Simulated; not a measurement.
```xyz
20
Lattice="3.8676 0.0004 -0.0446 0.0004 3.8673 0.0676 -1.6114 -0.4787 27.7595" Properties=species:S:1:pos:R:3 pbc="T T T"
Si    -0.2349     0.4170     2.4533
Si     1.6703     0.0639     1.1011
Si     1.7105     2.2748     5.2207
Si    -0.2420     2.3213     3.8751
Si    -0.1907     0.2941     7.9436
Si     1.7269     0.3185     6.5545
Si     1.7749     2.1804    10.6884
Si    -0.1740     2.2044     9.3441
Si    -0.1312     0.2203    13.4141
Si     1.7897     0.2221    12.0226
Si     1.8505     1.7267    16.1283
Si    -0.0870     2.1356    14.8369
As    -1.0521     0.2823    21.1482
As     0.7065     2.3177    18.3323
As    -1.1352     0.2278    26.7006
As     0.9162     2.1653    23.8832
Sc     0.8935     2.2143    21.1577
Sc     2.6208     0.3628    18.4418
Sc     0.7743     2.1453    26.5528
Sc    -1.0041     0.2299    23.8721
```

The first 12 atoms are the substrate (Si), the rest the film (ScAs-rs).

Levels used, each named beside its values: PBE (plane waves to 420 eV, PAW); r2SCAN (plane waves to 500 eV, PAW). Geometries and values that name no level are of the first. Spin–orbit coupling is left out; the runs are not spin-polarised; PBE gaps are too small against experiment. Its k-point mesh 8×8×1, Fermi–Dirac width 0.05 eV.

Question: Describe the bonding at the interfaces and give the barriers.

Answer: A periodic stack without vacuum, rock-salt ScAs (0 0 1) on silicon (0 0 1) (film strained to the substrate, faces as cut): substrate slab Si12, film As4Sc4, surface cells [[1, 0], [1, 1]] and [[1, 0], [1, 1]], film strained by -0.3 and -0.3 %, faces Si/Si and AsSc/AsSc as cut (like faces can put a slab off its formula).
| Quantity | Value |
|---|---|
| interface area | 15.0 Å² |
| period | 27.74 Å |
| gaps between the outermost planes at the two interfaces | 2.18 and 2.18 Å |
| Sc–Si contacts across the interfaces within 1.22 times the sum of covalent radii | 2, mean 2.80 Å |
| As–Si contacts across the interfaces within 1.22 times the sum of covalent radii | 2, mean 2.55 Å |
| hole barrier (PBE) | 0.12 eV |
| electron barrier (PBE) | 0.49 eV |
| hole barrier (r2SCAN on the PBE geometry) | 0.18 eV |
| electron barrier (r2SCAN on the PBE geometry) | 0.61 eV |
